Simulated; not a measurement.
A working input for SmGe2 (I4_1/amd, 6 atoms in the cell) (DFT, PBEsol, plane waves, PAW files made with PBE):

Input:
```yaml
# SmGe2
crystal:
  lattice:
    - [-2.044450, 2.044450, 8.199670]
    - [2.044450, -2.044450, 8.199670]
    - [2.044450, 2.044450, -8.199670]
  atoms:
    - { symbol: Sm, position_ang: [0.000000, 0.000000, 0.000000], spin: 5.0 }
    - { symbol: Sm, position_ang: [-0.000000, 2.044450, 4.099835], spin: 5.0 }
    - { symbol: Ge, position_ang: [2.044450, 0.000000, 5.395875] }
    - { symbol: Ge, position_ang: [-0.000000, 0.000000, 9.495710] }
    - { symbol: Ge, position_ang: [0.000000, -0.000000, 6.903630] }
    - { symbol: Ge, position_ang: [2.044450, 0.000000, 2.803795] }
kpoints:
  mp_grid:
    grid: [6, 6, 6]
hamiltonian:
  xc: pbesol
  pseudopotentials:
    paw: { folder: ./paw }
    kind: paw
magnetization:
  spin_polarized: true
scf:
  occupations:
    method: gaussian
    width: 0.1
output:
  forces: true
  eigenvalues: true
  stress: true
```

The run converged in 19 iterations: free energy E − TS (on the zero of these files) -33307.7231 eV; Fermi level (on the code's own zero) 11.42 eV; pressure -1.93 GPa; largest force (vector length) 0.213 eV/Å; size of the cell's spin moment 11.58 μB. Each of these slips is then made, one at a time:

(1)
```diff
-    method: gaussian
-    width: 0.1
+    method: fixed
```

(2)
```diff
-    width: 0.1
+    width: 2.0
```

Question: How does each altered input end?

Answer: 
(1) Fixed occupations in a spin-polarised run with a free moment. The program stopped before any SCF iteration.
```
Error: inconsistent input (scf.occupations.method, magnetization): a σ = 0 step fill (method: fixed, or a smearing width below the step floor) with no hard lock on the total moment puts the same N_el/2 bands in each spin channel, which gives a total moment of zero, but the starting moments sum to +10.0000 μB; make the starting moments (crystal.atom [...]
```

(2) A smearing width that is far too large. The run converged in 14 iterations without an error; against the sound input the free energy goes down by 1.31 eV/atom, the pressure goes from -1.93 to 1.16 GPa, the largest force goes from 0.213 to 0.201 eV/Å and the size of the net moment goes from 1.93 to 1.63 μB/atom.

The starting cell comes from a database of computed structures (which also holds hypothetical and non-ambient phases and stackings), without a prior relaxation at this level. The magnetic order is the one reached from the typed start; others were not searched systematically. With U or open f shells several self-consistent states can exist. The f electrons are in the valence without U or exact exchange, which can misplace them near the Fermi level. Spin-orbit terms, which matter for f shells, are left out. The program's pressure includes its estimate of the finite-basis (Pulay) stress.

Left out of this page: 3 runs of the series with a known weakness of the program; 1 run of the series stopped by limits of time or memory.
